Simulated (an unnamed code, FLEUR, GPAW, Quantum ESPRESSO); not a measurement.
# Code comparison for LuAgO₂ (R-3m, 4 atoms in the cell)

Self-consistent single point.

```xyz
4
Lattice="1.6868 0.9739 6.1966 -1.6868 0.9739 6.1966 0.0000 -1.9477 6.1966" Properties=species:S:1:pos:R:3 pbc="T T T"
Lu     0.0000     0.0000     9.2949
Ag     0.0000     0.0000     0.0000
O      0.0000     0.0000    16.5245
O      0.0000     0.0000     2.0654
```

Shared settings, as the unnamed code writes them: kpoints.mp_grid.grid = 2 2 2; scf.occupations.method = fermi_dirac; scf.occupations.width = 0.0037 Ry. Potentials and cutoffs stand in the table.

```
code                                                                                         model  largest force (eV/Å)  gap on the mesh (eV)           cutoff
----------------  --------------------------------------------------------------------------------  --------------------  --------------------  ---------------
FLEUR             LDA (Vosko-Wilk-Nusair), all-electron FLAPW (FLEUR), scalar-relativistic valence                 0.350                 2.044  Kmax 4.6 1/bohr
GPAW                                 LDA (Perdew-Wang 92), GPAW PAW datasets LDA (gpaw-data 1.0.1)                 0.439                 2.038           900 eV
Quantum ESPRESSO                                    LDA (PZ), PSlibrary PAW (LDA) pseudopotentials                 0.269                 2.167            55 Ry
unnamed                                                LDA (PW92), default PAW files made with PBE                 0.367                 2.042          default
```

Gaps are read on the mesh.

On the unnamed code's run: spin-orbit coupling is off.

The spread over the programs that give each value: size of the largest force, whatever its direction, within 0.170 eV/Å; gap on the mesh within 0.129 eV.

FLEUR treats all electrons, but the usual bases taken here (sphere radii, linearisation, local orbitals, empty states) were not tested for convergence, so the values are no reference for the others. The same LDA comes in different parametrisations, which differ slightly. In the gap, Quantum ESPRESSO (by 0.125) lies more than 0.12 eV from the median of the plane-wave programs. In the force vectors, Quantum ESPRESSO (by 0.636) lies more than 0.08 eV/Å from the median of the plane-wave programs: its forces on the oxygens point the opposite way, which the sizes in the table hide. Its Lu file keeps the 4f electrons frozen in the core, while the other programs treat them as valence.

On the base mesh (9 9 9) the same programs gave: the unnamed code pressure -4.62 GPa (without its Pulay correction), gap on the mesh 2.102 eV; Quantum ESPRESSO pressure -9.05 GPa, gap on the mesh 2.227 eV; GPAW gap on the mesh 2.098 eV; FLEUR gap on the mesh 2.103 eV.

The values differ from the base mesh's, so the mesh still matters here: the table compares the programs at equal settings.

The starting cell comes from a database of computed structures (which also holds hypothetical and non-ambient phases and stackings), without a prior relaxation at this level.

Keys are those of the unnamed code.
